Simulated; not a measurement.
wurtzite MgTe, (0001) cell, strained to CdTe (MgTe held in this type, which need not be the stable form; held in plane at the lattice of CdTe): strain +1.42 and +1.42 % in plane, -1.18 % along the normal after relaxing.

```yaml
crystal:
  lattice:
    - [4.67462, 0.00000, 0.00000]
    - [-2.33731, 4.04834, 0.00000]
    - [0.00000, 0.00000, 7.41051]
  atoms:
    - { symbol: Mg, position: [0.33333, 0.66667, 0.99722] }
    - { symbol: Te, position: [0.33333, 0.66667, 0.37878] }
    - { symbol: Mg, position: [0.66667, 0.33333, 0.49722] }
    - { symbol: Te, position: [0.66667, 0.33333, 0.87878] }
```

Levels used, each named beside its values: PBE (plane waves to 420 eV, PAW); PBE with spin-orbit coupling (plane waves to 420 eV, PAW); HSE06 (plane waves to 420 eV, PAW). Geometries and values that name no level are of the first. Values not marked SOC have no spin–orbit coupling. Its k-point mesh 9×9×4, Fermi–Dirac width 0.01 eV. HSE06 ran on meshes of its own (6×6×3); its edges and gaps are taken over the mesh and over extra points off it, mostly where PBE has its edges.

All levels ran on one geometry.

```tsv
level	mesh	gap (eV)	valence edge over the mean potential (eV)	conduction edge (eV)
PBE	9×9×4	2.21	-0.39	1.82
HSE06	6×6×3	3.04	-0.92	2.13
PBE+SOC	9×9×4	1.99	-0.16	1.83
```
